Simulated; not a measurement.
# PbSe: point defects

Base system: an 8-atom supercell of PbSe in the rock salt structure (space group Fm-3m, No. 225; a = 6.178 Å) at its relaxed geometry.

One neutral defect a cell, atoms relaxed at fixed cell.

Computed with DFT with r2SCAN, PAW potentials and a 500 eV plane-wave cutoff, spin-orbit coupling left out.

| case | pressure | largest displacement of a host atom from its starting position in the relaxation |
|---|---|---|
| perfect supercell | 0.1 GPa | – |
| H interstitial (started 2.68 Å from the nearest host atom) | … | … |
| Se interstitial (started 2.68 Å from the nearest host atom), symmetric start | 9.0 GPa | 0.24 Å |
| Se vacancy, symmetric start | -1.6 GPa | 0.00 Å |
| Sn on a Pb site | -0.1 GPa | 0.18 Å |
| Pt on a Pb site | 0.2 GPa | 0.59 Å |

### Question
Complete the table.

### Answer

- H interstitial (started 2.68 Å from the nearest host atom), pressure: 0.5 GPa
- H interstitial (started 2.68 Å from the nearest host atom), largest displacement of a host atom from its starting position in the relaxation: 0.13 Å

Other magnetic orders, which the real material may have, were not ruled out. In so small a cell the defect repeats every few ångströms: this is an ordered compound, not a dilute defect. A case with no gap was solved on a k-mesh chosen for an insulator, which is coarse for it. Defects with a symmetric start kept the site's symmetry and may sit on a saddle; the others started slightly shaken. Around the Se vacancy, symmetry holds every atom of this small cell in place, so its 0.00 Å doesn't show that the lattice would not relax. Starting moments died away, wholly or in part, for Se interstitial (started 2.68 Å from the nearest host atom), Sn on a Pb site and Pt on a Pb site; another magnetic solution may exist.
